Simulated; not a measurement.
B_Si in alpha quartz: one set of geometries, relaxed with PBE, evaluated (PAW, plane waves to 420 eV, 500 eV under r2SCAN) with PBE, r2SCAN.

Details: 243-site cell; Γ-point k-points; start: the Si site; charged states image-corrected; finite-size errors of tenths of an eV; flagged in the runs: a host whose relaxation on this sampling wasn't shown to rest, a strain field that reaches the edge of the cell, zone-centre sampling.

| quantity | PBE | r2SCAN |
|---|---|---|
| host gap (eV) | 5.68 | 6.32 |
| ε(0/−1) above the VBM (eV) | 1.02 | 1.15 |
| neutral formation energy against alpha boron, silicon (eV) | 4.23 | 4.87 |
| largest moment on one atom at charge 0 (μB) | 0.18 | 0.21 |

PBE narrows the gap by 0.64 eV against r2SCAN, the highest level run, and puts the level shown 0.13 eV lower above the valence-band maximum (from the rounded values). The small moments show that both functionals spread the neutral defect's hole over several atoms. Semilocal functionals tend to do so through self-interaction error, where a hybrid can localise the hole on one oxygen, so the level and the neutral formation energy belong to the spread-out state.

The program is a code for electronic structure.
